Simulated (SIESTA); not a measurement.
SIESTA is run on CsRb3 (Pm-3m, 4 atoms in the cell), and the run fails. The aim is a self-consistent single point with DFT, LDA PW92, numerical atomic orbitals DZP, PseudoDojo LDA standard norm-conserving potentials (rewritten from UPF to PSML).

Cell that was meant: a = 7.3920 Å, b = 7.3920 Å, c = 7.3920 Å, α = 90.00°, β = 90.00°, γ = 90.00°.

Part of the input:

```

XC.functional                LDA
XC.authors                   PW92
PAO.BasisSize                6-31G
PAO.EnergyShift              0.01 Ry
MeshCutoff                   400 Ry
%block kgrid.MonkhorstPack
```

The program printed (abridged):

```
reinit: Reading from file input.fdf

reinit: System Name: CsRb3
reinit: System Label: siesta

size_name: Incorrect basis-size option specified, active options are:
  SZ or MINIMAL
  SZP, SZSP, SZ1P, SZP1
  DZ
  DZP, DZSP, DZP1, DZ1P or STANDARD
  DZDP, DZP2, DZ2P
  TZ
  TZP, TZSP, TZP1, TZ1P
  TZDP, TZP2, TZ2P
  TZTP, TZP3, TZ3P

stopping program
stopping program

Stopping Program from Node:    0
Stopping Program from Node:    0
```

Task: Read the log: what does the program object to, and what is the fix?

Result: The fault is a value that the program does not know: 6-31G, a Gaussian basis set's name, given for PAO.BasisSize. The key takes a closed list of words, and names differ between codes. To fix it, use one of the words that the key accepts. The program stopped before any SCF iteration.

An input that runs soundly differs in these lines (not the only fix; some lines may just follow from the change or write a value another way):
```diff
-PAO.BasisSize                6-31G
+PAO.BasisSize                DZP
```

With that input, the run converged in 9 iterations: free energy E − TS -2847.9422 eV; Fermi level (on the code's own zero) -2.52 eV; pressure -0.41 GPa (DFT, LDA PW92, numerical atomic orbitals DZP, PseudoDojo LDA standard norm-conserving potentials (rewritten from UPF to PSML)).

On the sound input: the starting cell comes from a database of computed structures (which also holds hypothetical and non-ambient phases and stackings), without a prior relaxation at this level. Values carry the incompleteness of an atom-centred basis.
